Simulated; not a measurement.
Start of a relaxation of a bare MgO wire along [100], square section, 8 atoms a period:

```xyz
8
Lattice="13.5000 0.0000 0.0000 0.0000 13.5000 0.0000 0.0000 0.0000 4.2500" Properties=species:S:1:pos:R:3 pbc="T T T"
Mg     5.6875     5.6875     0.0000
O      5.6875     5.6875     2.1250
O      5.6875     7.8125     0.0000
Mg     5.6875     7.8125     2.1250
O      7.8125     5.6875     0.0000
Mg     7.8125     5.6875     2.1250
Mg     7.8125     7.8125     0.0000
O      7.8125     7.8125     2.1250
```

The numbers are results of PBE (plane waves to 420 eV, PAW), not measurements. Mesh 1×1×8. No spin polarisation. Periodic along z alone, with about 11 Å of vacuum beside it. An idealised model, cut from the bulk lattice. Fermi–Dirac width 0.02 eV. Atoms and the period are free.

### Question
What does it relax into, and how much energy is released?

### Answer
The free energy falls by 1.206 eV a period.

```xyz
8
Lattice="13.5000 0.0000 0.0000 0.0000 13.5000 0.0000 0.0000 0.0000 3.8818" Properties=species:S:1:pos:R:3 pbc="T T T"
Mg     5.7377     5.7377     0.0000
O      5.6629     5.6629     1.9409
O      5.6629     7.8371     0.0000
Mg     5.7377     7.7623     1.9409
O      7.8371     5.6629     0.0000
Mg     7.7623     5.7377     1.9409
Mg     7.7623     7.7623     0.0000
O      7.8371     7.8371     1.9409
```
